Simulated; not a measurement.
The decay constant κ of evanescent states in the gap governs leakage through a thin film.

Consider the following.

```xyz
6
Lattice="3.2853 0.0000 0.0000 -1.6426 2.8451 0.0000 0.0000 0.0000 12.8232" Properties=species:S:1:pos:R:3 pbc="T T T"
Mo     0.0000     0.0000     3.2058
Mo     0.0000     0.0000     9.6174
Se     0.0000     1.8968     4.8756
Se     1.6426     0.9484     7.9476
Se     1.6426     0.9484    11.2872
Se     0.0000     1.8968     1.5360
```

The cell was relaxed by PBE-D3(BJ); by r2SCAN it stands under a pressure of 2.5 GPa.

Transport runs along the normal of the first two printed cell vectors, the (001) plane of the conventional cell.

The gap is the functional's own, uncorrected, and κ follows it; spin-orbit coupling is left out. Mid-gap means the computed energy nearest the middle.

Task: Predict the band gap and the smallest decay constant κ at mid-gap from r2SCAN.

Result: Gap 0.99 eV on a 12×12×4 mesh; κ = 0.201 1/Å, at (0.167, 0.167) of the in-plane reciprocal vectors. At the zone centre the slowest state has κ = 0.47 1/Å.
